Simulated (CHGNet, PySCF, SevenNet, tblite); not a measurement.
# How well does each level of theory give the cohesive energy of antifluorite Na2S?

Reference value: 2.98 ± 0.03 eV/atom (worked out here from tabulated enthalpies at 298 K, copied from a table, unchecked, brought to a static lattice with a Debye model, atoms in their spin–orbit ground levels; inputs from the CRC Handbook).

```
level (code)       value (eV/atom)  cell (Å³/atom)  error (eV/atom)
-----------------  ---------------  --------------  ---------------
GFN1-xTB (tblite)             4.72           23.31            +1.74
CHGNet 0.3.0                  2.81           23.59            -0.17
SevenNet-0                    2.89           23.67            -0.09
SevenNet-l3i5                 2.87           23.67            -0.11
PBE (PySCF)            2.80 ± 0.04           23.88            -0.18
```

A ± on a computed value is a rough bar: the spread of its extrapolation, a floor set from checks against published values, or a statistical error. GFN1-xTB: the free atoms are run in the same model without spin. GFN1-xTB: the method was fitted mainly to molecules. GFN1-xTB: the run uses a supercell at the zone centre in place of a k mesh. CHGNet 0.3.0, SevenNet-0, SevenNet-l3i5: free atoms can lie outside what these potentials were trained on. CHGNet 0.3.0: the energies of CHGNet 0.3.0 can hold anion corrections fitted to measured formation enthalpies. Each level is taken at its own relaxed cell.

Machine-learned potentials (CHGNet 0.3.0, SevenNet-0, SevenNet-l3i5) are trained on DFT data: a solid inside that data is no test of them.

Differences are worked out from the printed values.
